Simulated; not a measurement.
```yaml
crystal:
  lattice:
    - [7.73808, 0.00000, 0.00000]
    - [0.00000, 3.86904, 0.00000]
    - [0.00000, 0.00000, 33.04943]
  atoms:
    - { symbol: P, position: [0.25000, 0.00000, 0.00106] }
    - { symbol: Si, position: [0.75000, 0.00000, 0.00238] }
    - { symbol: Si, position: [0.25000, 0.50000, 0.04202] }
    - { symbol: Si, position: [0.75000, 0.50000, 0.04238] }
    - { symbol: Si, position: [0.99909, 0.50000, 0.08327] }
    - { symbol: Si, position: [0.50091, 0.50000, 0.08327] }
    - { symbol: Si, position: [0.00416, 0.00000, 0.12449] }
    - { symbol: Si, position: [0.49584, 0.00000, 0.12449] }
    - { symbol: Si, position: [0.25000, 0.00000, 0.16672] }
    - { symbol: Si, position: [0.75000, 0.00000, 0.16474] }
    - { symbol: Si, position: [0.25000, 0.50000, 0.20789] }
    - { symbol: Si, position: [0.75000, 0.50000, 0.20620] }
    - { symbol: Si, position: [0.99751, 0.50000, 0.24829] }
    - { symbol: Si, position: [0.50249, 0.50000, 0.24829] }
    - { symbol: Si, position: [0.99745, 0.00000, 0.28957] }
    - { symbol: Si, position: [0.50255, 0.00000, 0.28957] }
    - { symbol: Si, position: [0.25000, 0.00000, 0.32981] }
    - { symbol: Si, position: [0.75000, 0.00000, 0.33188] }
    - { symbol: Si, position: [0.25000, 0.50000, 0.37078] }
    - { symbol: Si, position: [0.75000, 0.50000, 0.37347] }
    - { symbol: Si, position: [0.00557, 0.50000, 0.41337] }
    - { symbol: Si, position: [0.49443, 0.50000, 0.41337] }
    - { symbol: Si, position: [0.00020, 0.00000, 0.45456] }
    - { symbol: Si, position: [0.49980, 0.00000, 0.45456] }
    - { symbol: P, position: [0.25000, 0.00000, 0.49464] }
    - { symbol: Si, position: [0.75000, 0.00000, 0.49588] }
    - { symbol: Al, position: [0.25000, 0.50000, 0.53853] }
    - { symbol: Al, position: [0.75000, 0.50000, 0.53970] }
    - { symbol: P, position: [0.00290, 0.50000, 0.58084] }
    - { symbol: P, position: [0.49710, 0.50000, 0.58084] }
    - { symbol: Al, position: [0.00344, 0.00000, 0.62290] }
    - { symbol: Al, position: [0.49656, 0.00000, 0.62290] }
    - { symbol: P, position: [0.25000, 0.00000, 0.66559] }
    - { symbol: P, position: [0.75000, 0.00000, 0.66380] }
    - { symbol: Al, position: [0.25000, 0.50000, 0.70744] }
    - { symbol: Al, position: [0.75000, 0.50000, 0.70602] }
    - { symbol: P, position: [0.99789, 0.50000, 0.74852] }
    - { symbol: P, position: [0.50211, 0.50000, 0.74852] }
    - { symbol: Al, position: [0.99790, 0.00000, 0.79055] }
    - { symbol: Al, position: [0.50210, 0.00000, 0.79055] }
    - { symbol: P, position: [0.25000, 0.00000, 0.83146] }
    - { symbol: P, position: [0.75000, 0.00000, 0.83323] }
    - { symbol: Al, position: [0.25000, 0.50000, 0.87326] }
    - { symbol: Al, position: [0.75000, 0.50000, 0.87547] }
    - { symbol: P, position: [0.00489, 0.50000, 0.91617] }
    - { symbol: P, position: [0.49511, 0.50000, 0.91617] }
    - { symbol: Al, position: [0.99794, 0.00000, 0.95823] }
    - { symbol: Al, position: [0.50206, 0.00000, 0.95823] }
```

Method: PBE (plane waves to 420 eV, PAW). Scalar-relativistic, without spin–orbit coupling; PBE gaps are too small against experiment. Its k-point mesh 3×6×1, Fermi–Dirac width 0.01 eV.

This cell holds two materials in layers. Name them, and give its gap.

A (001) superlattice of 6 double layers of Si and 6 of AlP (both in the zinc blende type), in-plane lattice that of Si; at each interface one plane holds Si and P half and half, in a 2x1 pattern; the cell holds P12Si24Al12.
| Item | Result |
|---|---|
| strain of bulk AlP held on this lattice, in plane and along the normal | -0.66 %, then +0.60 % |
| PBE gap of the superlattice over the mesh and listed points off it | under 0.05 eV, a closing that PBE's small gaps can cause |
| slope of the mean potential energy in Si | -1.4 MV/cm × e |
| slope of the mean potential energy in AlP | +1.6 MV/cm × e |
